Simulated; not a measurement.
ZrO2: response to strain

Start from ZrO2 (space group Pca2_1, No. 29; a = 5.257 Å, b = 5.050 Å, c = 5.071 Å).

Strains are applied to the cell and any free atomic positions relax.

Level of theory: DFT with PBEsol, PAW potentials and a 420 eV plane-wave cutoff, scalar-relativistic without spin-orbit coupling, earlier PAW set. Band edges are sought only on a Γ-centred 5 × 5 × 5 k-mesh and along a band path, so an edge at a general k-point is located only to the mesh spacing, and "direct" or "indirect" holds for the sampled points.

Computed cases, in order: isotropic strain −2.96 %; the unstrained base; isotropic strain +1.39 %; isotropic strain +1.68 %.

### Question
Between which two neighbouring cases does the gap turn between direct and indirect?

### Answer
Between isotropic strain −2.96 % (3.99 eV, direct at Y) and the unstrained base (3.87 eV, indirect). The whole series: isotropic strain −2.96 %: 3.99 eV, direct at Y; the unstrained base: 3.87 eV, indirect, Γ → k = (0.200, 0.400, 0.400) in the run's primitive reciprocal basis; isotropic strain +1.39 %: 3.80 eV, indirect, Γ → k = (0.200, 0.400, 0.400) in the run's primitive reciprocal basis; isotropic strain +1.68 %: 3.80 eV, indirect, Γ → k = (0.200, 0.400, 0.400) in the run's primitive reciprocal basis.

No phonon test of stability was made. This is not the structure that ZrO2 has at room temperature and ambient pressure.
